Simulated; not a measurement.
The parent structure is ZnGeP2 in the chalcopyrite structure (space group I-42d, No. 122).

```xyz
8
Lattice="-2.7121 2.7121 5.3549 2.7121 -2.7121 5.3549 2.7121 2.7121 -5.3549" Properties=species:S:1:pos:R:3 pbc="T T T"
Zn     0.0000     0.0000     0.0000
Zn     0.0000     2.7121     2.6774
Ge     0.0000     0.0000     5.3549
Ge     2.7121     0.0000     2.6774
P      1.3471     1.3561     6.6936
P      1.3561    -1.3471     4.0161
P      1.3651     1.3561     1.3387
P      1.3561     4.0592    -1.3387
```

Cartesian axes are those of the cell as printed.

Calculations: PBEsol (PAW; 420 eV plane waves; scalar-relativistic without spin-orbit coupling).

Now apply this change: the cell is stretched by 2.25 % along z with no lateral relaxation; the atoms relax in the strained cell.

Question: Predict the stress tensor and what it implies for the stiffness.

Answer: Stress of the strained cell less that of the base (GPa, compression positive):
```
  -1.23    0.00    0.00
   0.00   -1.23    0.00
   0.00    0.00   -2.85
```

Then −Δσ_ii/ε with ε = 0.0225 gives secant stiffness values (nonlinear terms included at this strain): C33 ≈ 127 GPa, C13 ≈ 55 GPa and C23 ≈ 55 GPa.

No phonon test of stability was made.
